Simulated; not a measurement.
A computed series for PbTiO3: element substitutions

Take PbTiO3 (space group P4mm, No. 99; a = 3.8604 Å, c = 4.2601 Å) as the base.

Each row replaces one element on all its sites; cell and atoms are relaxed.

Level of theory: PBEsol (PAW, scalar-relativistic without spin-orbit coupling).

Only one of these keeps a band gap. Which?
(A) Pb → C
(B) Pb → Sb
(C) O → Te

A, Pb → C. Computed: Pb → Sb: zero; O → Te: zero; Pb → C: 0.78 eV

Spin-orbit coupling, missing from the scalar runs, can matter with Pb and Te. No phonon test of stability was made. As relaxed here, TiSbO3, TiPbTe3 and TiCO3 are hypothetical phases, not in the database extracts checked. No Hubbard U is applied, and correlation can decide whether such a compound is a metal. The final runs are not spin-polarised. An odd electron count without spin: TiSbO3. TiPbTe3 has a high density of states at the Fermi level and may be magnetic at this level.
